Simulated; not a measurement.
Reference: GeTe (R3m), PBEsol with spin-orbit coupling, rigid bands (plane waves, PAW); axes and stresses refer to this cell.

```
GeTe
1.0
    2.08112     1.20154     3.49734
   -2.08112     1.20154     3.49734
    0.00000    -2.40307     3.49734
Ge Te
1 1
Direct
  0.99813   0.99813   0.99813
  0.52288   0.52288   0.52288
```

* **Seebeck coefficient, p-type 1e19 cm⁻³**: 250 μV/K
* **hole mass along x**: 0.143 mₑ
* **band gap**: 0.28 eV

Q: Change: uniaxial stress zz = 1 GPa (compression positive). What happens to Seebeck coefficient, p-type 1e19 cm⁻³, hole mass along x, band gap?

A: Seebeck coefficient, p-type 1e19 cm⁻³ goes up to 263 μV/K; hole mass along x drops to 0.137 mₑ; band gap falls to 0.25 eV.

Masses are for dilute carriers at 300 K, harmonic means over directions unless an axis is named. Seebeck coefficients are for the stated density at 300 K, with one relaxation time for all states and whether or not that doping can be reached. Stresses and pressures are the targets of the relaxation.  The structure type is held under load, also where the real crystal would transform.
